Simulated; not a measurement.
Step 1 of the relaxation of Ru vacancy + Cu on the Ru site in hcp Ru, charge 0: positions (Å) and forces (eV/Å). These are PBE, PAW (plane waves to 420 eV) values and carry that method's errors. 4×4×4 shifted k-points, no spin polarisation. The relaxation began from host sites. No random moves were made, so the site's symmetry is held.

```
47
Lattice="8.1642 0.0000 0.0000 0.0000 9.4272 0.0000 0.0000 0.0000 8.5861" Properties=species:S:1:pos:R:3:forces:R:3 pbc="T T T"
Cu     0.0000     3.1429     3.2198    0.0000   -0.1400   -0.2198
Ru     1.3607     0.7861     3.2198   -0.3255    0.0357   -0.0053
Ru     1.3607     3.9275     1.0733   -0.1747   -0.1394   -0.2500
Ru     0.0000     1.5707     5.3663    0.0000    0.2074    0.3459
Ru     0.0000     3.1429     7.5128    0.0000   -0.5097   -0.1594
Ru     1.3607     0.7861     7.5128   -0.5143    0.1711   -0.0244
Ru     1.3607     3.9275     5.3663   -0.2236   -0.0185    0.3459
Ru     0.0000     6.2843     1.0733    0.0000   -0.0449   -0.0489
Ru     0.0000     7.8565     3.2198    0.0000    0.1991    0.0031
Ru     1.3607     5.4997     3.2198    0.0169    0.1127    0.0561
Ru     1.3607     8.6411     1.0733   -0.0699    0.0807   -0.0503
Ru     0.0000     6.2843     5.3663    0.0000   -0.1130    0.0293
Ru     0.0000     7.8565     7.5128    0.0000    0.2265    0.0132
Ru     1.3607     5.4997     7.5128    0.0561   -0.0466    0.0142
Ru     1.3607     8.6411     5.3663    0.0512    0.1152   -0.0486
Ru     2.7214     1.5707     1.0733    0.2580   -0.0350   -0.0969
Ru     2.7214     3.1429     3.2198    0.3017   -0.0833    0.0180
Ru     4.0821     0.7861     3.2198    0.0000    0.0006   -0.0006
Ru     4.0821     3.9275     1.0733    0.0000    0.0022    0.0092
Ru     2.7214     1.5707     5.3663   -0.1265   -0.0092   -0.0284
Ru     2.7214     3.1429     7.5128   -0.1898   -0.0333    0.0988
Ru     4.0821     0.7861     7.5128    0.0000    0.0795   -0.0105
Ru     4.0821     3.9275     5.3663    0.0000   -0.0955   -0.0157
Ru     2.7214     6.2843     1.0733   -0.4202    0.0544    0.0314
Ru     2.7214     7.8565     3.2198   -0.2965   -0.0668   -0.0310
Ru     4.0821     5.4997     3.2198    0.0000   -0.0755    0.0514
Ru     4.0821     8.6411     1.0733    0.0000    0.0461   -0.0095
Ru     2.7214     6.2843     5.3663   -0.0259    0.0316    0.0008
Ru     2.7214     7.8565     7.5128   -0.0179   -0.0583   -0.0044
Ru     4.0821     5.4997     7.5128    0.0000   -0.0662   -0.1030
Ru     4.0821     8.6411     5.3663    0.0000    0.0615    0.0634
Ru     5.4428     1.5707     1.0733   -0.2580   -0.0350   -0.0969
Ru     5.4428     3.1429     3.2198   -0.3017   -0.0833    0.0180
Ru     6.8035     0.7861     3.2198    0.3255    0.0357   -0.0053
Ru     6.8035     3.9275     1.0733    0.1747   -0.1394   -0.2500
Ru     5.4428     1.5707     5.3663    0.1265   -0.0092   -0.0284
Ru     5.4428     3.1429     7.5128    0.1898   -0.0333    0.0988
Ru     6.8035     0.7861     7.5128    0.5143    0.1711   -0.0244
Ru     6.8035     3.9275     5.3663    0.2236   -0.0185    0.3459
Ru     5.4428     6.2843     1.0733    0.4202    0.0544    0.0314
Ru     5.4428     7.8565     3.2198    0.2965   -0.0668   -0.0310
Ru     6.8035     5.4997     3.2198   -0.0169    0.1127    0.0561
Ru     6.8035     8.6411     1.0733    0.0699    0.0807   -0.0503
Ru     5.4428     6.2843     5.3663    0.0259    0.0316    0.0008
Ru     5.4428     7.8565     7.5128    0.0179   -0.0583   -0.0044
Ru     6.8035     5.4997     7.5128   -0.0561   -0.0466    0.0142
Ru     6.8035     8.6411     5.3663   -0.0512    0.1152   -0.0486
```

The cell's energy here lies 0.11 eV above the relaxed end, reached after 4 steps.
